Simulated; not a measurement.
YN under load (space group I4/mmm), r2SCAN, rigid bands. Condition of this run: uniaxial stress along [001] of 3 GPa (compression positive) (the target of the relaxation). Band gap 0.47 eV, N_c = 6.55e18 cm⁻³ and N_v = 1.58e19 cm⁻³ at 300 K, conductivity masses along z (a = (0.00, 2.43, 2.41) Å; b = (2.43, 0.00, 2.41) Å; c = (2.43, 2.43, 0.00) Å) of 0.352 mₑ (electrons) and 0.245 mₑ (holes). Take k_BT = 0.02585 eV.

Q: What thermal injection velocity √(2k_BT/πm) limits a ballistic channel along the direction named?

A: 9.07e6 cm/s for electrons and 1.09e7 cm/s for holes, a ratio of √(m_h/m_e) = 0.834, for dilute carriers.

Q: Find the intrinsic carrier density and the intrinsic Fermi level.

A: n_i = √(N_c N_v) exp(−E_g/2k_BT) = 1.02e19 × exp(−9.09) = 1.1e15 cm⁻³. The level lies (k_BT/2) ln(N_v/N_c) = 11 meV from mid-gap (positive towards the conduction band). Each 0.1 eV added to the gap lowers n_i by a factor of 6.9.

Q: What built-in voltage has an abrupt junction with N_A = 1e16 and N_D = 1e17 cm⁻³, all dopants ionised?

A: V_bi = E_g/e − (k_BT/e) ln(N_c N_v/(N_A N_D)) = 0.47 − 0.02585 × 11.55 = 0.17 V, for the computed gap.

Rigid bands with the computed gap; masses take one relaxation time for all states. Spin-orbit coupling is left out; where it splits the top of the valence band, N_v and the p-type Seebeck coefficient come out somewhat high without it. Geometry: cell and atoms relaxed with PBEsol.
